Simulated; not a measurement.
A computed series for Rb: alloy series

The reference is Rb in the bcc (W type) structure (space group Im-3m, No. 229; a = 5.7485 Å).

The other end (x = 1) is H in the bcc (W type) structure (space group Im-3m, No. 229): 2.93 Å³/atom, gap zero. This is a hypothetical metallic form of hydrogen, far above H₂ molecules in energy at zero pressure.

H replaces a fraction x of Rb; each row is one arrangement (x, atoms in the cell, starting space group or random), fully relaxed. Relaxation can leave the starting structure: at x = 0.5 the P4/nmm start ends as rocksalt RbH (Fm-3m) and the P2_1/m start as nearly CsCl-type RbH; at x = 0.75 the R-3m start ends in Im-3m.

Level of theory: plane-wave PAW DFT at the r2SCAN level (unnamed code 500 eV), no SOC.

Notes on the quantities. mixing energy: against the two relaxed bcc ends, so it is much more negative for H-containing cells than a formation energy from Rb and H₂ gas, and its sign doesn't show stability  (to 0.01 eV only: unlike meshes or grids).

| change | mixing energy | volume per atom |
|---|---|---|
| base | – | 94.98 Å³ |
| x(H) = 0.25, 4 atoms, P4/mmm | -0.32 eV/atom | 52.22 Å³ |
| x(H) = 0.333, 3 atoms, I4/mmm | -0.50 eV/atom | 40.51 Å³ |
| x(H) = 0.5, 4 atoms, P4/nmm | -0.95 eV/atom | 27.07 Å³ |
| x(H) = 0.5, 4 atoms, P2_1/m | -0.91 eV/atom | 22.75 Å³ |
| x(H) = 0.75, 4 atoms, R-3m | -0.03 eV/atom | 15.20 Å³ |
| x(H) = 0.75, 4 atoms, P4/mmm | +0.13 eV/atom | 16.37 Å³ |
| x(H) = 0.75, 4 atoms, P2/m | -1.10 eV/atom | 22.12 Å³ |

Each row is one ordered arrangement in a small cell, which overstates ordering effects compared with a random alloy. No symmetry-breaking start was tried, so stability is untested. A cell with an odd electron count was run without spin polarisation.
